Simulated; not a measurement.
This concerns the formation energy of KZnH3 (P4/mbm) from the elements. Reaction: Zn (hcp) + K (bcc) + 3/2 H2 (gas) → KZnH3 (P4/mbm). The sign is products less reactants. The value is per atom of the solid.

KZnH3 (P4/mbm), 20 atoms in the cell; this is a structure built by hand that this text hasn't matched to a measured one, k-point mesh 7×6×5 on the run's own vectors.
```xyz
20
Lattice="0.0000 0.0000 5.5408 5.5431 0.0000 0.0000 0.0000 7.8405 0.0000" Properties=species:S:1:pos:R:3 pbc="T T T"
K      0.0000     1.9601     0.0000
K      5.5431     5.8804     5.5408
K      2.7715     5.8804     2.7704
K      2.7716     1.9601     2.7704
Zn     2.7715     3.9203     0.0000
Zn     0.0000     3.9203     2.7704
Zn     0.0000     0.0000     2.7704
Zn     2.7715     0.0000     0.0000
H      4.3283     0.0000     1.5559
H      1.2148     7.8405     3.9849
H      3.9864     7.8405     4.3263
H      1.5567     0.0000     1.2145
H      1.5567     3.9203     1.2145
H      3.9864     3.9203     4.3263
H      1.2148     3.9203     3.9849
H      4.3283     3.9203     1.5559
H      5.5430     1.9601     2.7702
H      0.0000     5.8804     2.7706
H      2.7716     5.8804    -0.0002
H      2.7715     1.9601     5.5410
```

Zn (hcp, P6₃/mmc), 2 atoms in the cell, k-point mesh 30×30×12 on the run's own vectors. Conventional cell: a = b = 2.6474 Å, c = 5.0189 Å, α = β = 90.00°, γ = 120.00°.

K (bcc, Im-3m), 1 atom in the cell, k-point mesh 16×16×16 on the run's own vectors. Conventional cell: a = b = c = 5.2793 Å, α = β = γ = 90.00°.

An isolated H2 molecule (singlet) in a box of 11 × 11 × 13 Å.

All numbers come from an electronic-structure code, plane waves with PAW, the program's default PAW set, cutoff 420 eV. The structures are at rest with PBE; other levels are single points on them. HSE06 runs on coarser k-point meshes, mended by the PBE difference between the two meshes. Some cells are metallic or hold partly filled levels, where a hybrid on a coarse mesh is less sure. Neutral cells; Fermi-Dirac smearing of at most 0.10 eV in the solids, energies taken to zero width. The lattices are those relaxed with PBE, so at other levels the solids can be strained, which adds to the spread. Larger cells are relaxed on a coarser mesh till forces fall under 0.03 eV/Å, which some starts already meet. A dispersion term (D3(BJ), or D4 for r2SCAN) was computed beside these levels and is taken off wherever the name lacks it. Static lattices, no vibrational contributions. Cells are local rest points, mostly with their start's symmetry.

Task: What is the computed value (PBE)?

Result: -0.06 eV/atom, for Zn (hcp) + K (bcc) + 3/2 H2 (gas) → KZnH3 (P4/mbm).

Task: What do the other levels give, and how wide is the spread?

Result: 
| Level | value (eV/atom) | less PBE |
|---|---|---|
| HSE06 | -0.08 | -0.02 |

The levels shown span 0.02 eV/atom, from HSE06 (-0.08) to PBE (-0.06).
